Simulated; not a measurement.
Cohesive energy of NaNbO3 (Pm-3m, No. 221, 5 atoms in the cell; start mp-3136; high-temperature phase) at several levels of theory

No measured value is used here.

| level (code) | value (eV/atom) | cell (Å³/atom) |
|---|---|---|
| LDA | 7.01 | 12.00 |
| PBE | 5.97 | 12.58 |
| PBE-D3(BJ) | 6.19 | 12.38 |
| r²SCAN+rVV10 | 6.04 | 12.25 |
| HSE06 | 5.64 | 12.17 |

Free atoms are spin-polarised, in the lowest state found; at levels without +SOC their spin–orbit coupling is left out. The Nb atom is a sextet (5 μB) under LDA but a quartet (3 μB) under PBE, PBE-D3(BJ) and r²SCAN+rVV10; the real atom's ground state is a sextet.  LDA, PBE, PBE-D3(BJ), r²SCAN+rVV10, HSE06: the relaxation could not lower the start's symmetry, so the cell can be a saddle point above a distorted one. HSE06: the free atom's electronic state is in doubt. Each level is taken at its own relaxed cell. Cutoffs and k meshes differ between the levels. The program's density-functional and Hartree–Fock values are scalar-relativistic unless marked +SOC, with PAW data made under PBE.

A start named mp-… is a Materials Project structure, which need not be a measured phase.

The program is a first-principles code.
